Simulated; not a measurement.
A working input for Mg6MnW (Amm2, 8 atoms in the cell) (DFT, PBEsol, plane waves, PAW files made with PBE):

Input:
```yaml
crystal:
  lattice:
    - [4.93573500, 0.00000000, 0.00000000]
    - [0.00000000, 2.96662000, 5.48196900]
    - [0.00000000, -2.96662000, 5.48196900]
  atoms:
    - { symbol: Mg, position: [0.50000000, 0.67229000, 0.17279000] }
    - { symbol: Mg, position: [0.50000000, 0.17279000, 0.67229000] }
    - { symbol: Mg, position: [0.00000000, 0.82945000, 0.34259000] }
    - { symbol: Mg, position: [0.00000000, 0.34259000, 0.82945000] }
    - { symbol: Mg, position: [0.00000000, 0.31924000, 0.31924000] }
    - { symbol: Mg, position: [0.00000000, 0.82212000, 0.82212000] }
    - { symbol: Mn, position: [0.50000000, 0.16684000, 0.16684000], spin: 4.0 }
    - { symbol: W, position: [0.50000000, 0.67468000, 0.67468000], spin: 1.0 }
basis:
  ecutwfc: 30.9 Ry
kpoints:
  mp_grid: { grid: [3, 3, 3] }
hamiltonian:
  xc: pbesol
  pseudopotentials: { paw: { folder: ./paw }, kind: paw }
magnetization:
  spin_polarized: true
scf:
  occupations: { method: gaussian, width: 0.0147 Ry }
output:
  forces: true
  eigenvalues: true
  stress: true
```

The run converged in 14 iterations: free energy E − TS (on the zero of these files) -25595.1635 eV; Fermi level (on the code's own zero) 8.09 eV; pressure -4.03 GPa; largest force (vector length) 0.128 eV/Å; size of the cell's spin moment 2.72 μB. Each of these slips is then made, one at a time:

(1)
the atoms' Cartesian coordinates (in Å) typed under `position`, which is read as fractional

(2)
```diff
-  occupations: { method: gaussian, width: 0.0147 Ry }
```

Problem. What happens in each case?

Solution. 
(1) Fractional and Cartesian coordinates mixed up. The run ended without a result after 16 iterations.
```
refused after 16 iterations: one_centre_occupation = 4.43e0 (threshold 2.00e0); read on the Mg atom at site 1 (counted from 0), in its partial waves of l = 1. The loop had accepted its state. The figure is how many electrons the atom's PAW partial-wave expansion lays in one spin orbital inside its sphere. Of a state that the partial waves describe, [...]
```

(2) No occupation method given. The program stopped before any SCF iteration.
```
Error: YAML parse error: `scf.occupations.method` is required: fixed only where the cell keeps a band gap throughout the run, explicit beside scf.occupations.values (under evaluate: without them), else a smearing such as fermi_dirac (scf.occupations.width is optional; its entry in the input reference gives the default)
```

The starting cell comes from a database of computed structures (which also holds hypothetical and non-ambient phases and stackings), without a prior relaxation at this level. Its lattice was rescaled by a random factor within 2.5 % of one. Spin-orbit coupling is off. The magnetic order is the one reached from the typed start; others were not searched systematically. The program warned that a starting moment was not kept. In the base run, with a pressure of about -4 GPa the cell is away from its equilibrium volume at this level. The program's pressure includes its estimate of the finite-basis (Pulay) stress. Without a gap this mesh is coarse (it stands for a supercell whose shortest vector is 15 Å).

Left out of this page: 5 runs of the series outside the window shown, repeating another row's setting, or not comparable.
